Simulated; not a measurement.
MoS2: tensor shear ε_xz = +1.67 %

Start from MoS2 (space group P6_3/mmc, No. 194; a = 3.149 Å, c = 12.089 Å; layered, stacked along the Cartesian z axis). Axes: x lies along a and z along c of the hexagonal cell.

The change: tensor shear ε_xz = +1.67 % (engineering shear γ = 0.0334); the atoms relax in the strained cell.

Level of theory: PBE-D3(BJ) (PAW, no SOC). Γ-centred 12×12×3 mesh, Fermi–Dirac width 0.05 eV.

The volume per atom stays essentially unchanged (17.31 Å³ against 17.30 Å³) and the space group becomes C2/c (No. 15) (base: P6_3/mmc (No. 194)). The shortest interatomic distance stays essentially unchanged (2.400 Å against 2.398 Å) and the energy rises by 1.2 meV/atom. The pressure (mean of the normal stresses, compression positive) goes from zero to 0.07 GPa and the band gap is nearly the same (0.77 eV against 0.78 eV). The gap character comes out as indirect, Γ → k = (0.167, 0.167, 0) in the run's primitive reciprocal basis and the smallest direct gap stays 1.70 eV. The valence-band top at Γ (three highest levels, from the VBM) stays 0.00, -1.11, -1.29 eV and the stress (xx, yy, zz, yz, xz, xy; compression positive) amounts to (0.00, 0.07, 0.15, 0.00, -0.64, 0.00) GPa.

Final structure:

```xyz
6
Lattice="3.1493 0.0000 0.0526 -1.5747 2.7274 -0.0263 0.2019 0.0000 12.0895" Properties=species:S:1:pos:R:3 pbc="T T T"
Mo     1.7261     0.9279     9.0934
Mo     0.0505     1.7995     3.0224
S      1.6018     0.8902     4.6138
S      0.1281     1.8372    10.6322
S      0.1748     1.8372     7.5019
S      1.6485     0.8902     1.4835
```

Stability against distortions was not tested. Labels are those of the standard path for the cell's own space group.
